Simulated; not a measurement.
Base system: SnS2 in the CdI2 type structure (space group P-3m1, No. 164; a = 3.6695 Å, c = 5.8076 Å; layered, stacked along the Cartesian z axis). Axes: x lies along a and z along c of the hexagonal cell.

(Cell as relaxed with PBE-D3(BJ).)

Levels (PAW, earlier PAW set): PBE-D3(BJ) (420 eV, without spin-orbit coupling); PBEsol-D3(BJ) (420 eV, scalar-relativistic without spin-orbit coupling).

Each level relaxes its own structure.

| base | PBE-D3(BJ) | PBEsol-D3(BJ) |
|---|---|---|
| volume per atom | 22.57 Å³ | 21.15 Å³ |
| lattice parameter a | 3.669 Å | 3.626 Å |
| band gap | 1.27 eV | 0.96 eV |

The change: tensor shear ε_xy = +2.34 % (engineering shear γ = 0.0468); the atoms relax in the strained cell.

```json
[
 {"quantity": "stress (xx, yy, zz, yz, xz, xy; compression positive)", "PBE-D3(BJ)": "(0.02, 0.26, -0.03, 0.00, 0.06, -2.18) GPa", "PBEsol-D3(BJ)": "(0.02, 0.29, -0.02, -0.01, 0.12, -2.33) GPa"},
 {"quantity": "shortest interatomic distance", "PBE-D3(BJ)": "2.553 Å", "PBEsol-D3(BJ)": "2.532 Å"},
 {"quantity": "energy relative to the base (free energy F)", "PBE-D3(BJ)": "+7.2 meV/atom", "PBEsol-D3(BJ)": "+7.2 meV/atom"}
]
```

PBE-D3(BJ)'s shortest interatomic distance lies 0.021 Å above PBEsol-D3(BJ)'s (0.8 %); the two agree on the energy relative to the base. Neither level is exact; PBEsol-D3(BJ) is the comparison here, not a measurement.

Whether these cells are dynamically stable was not tested.
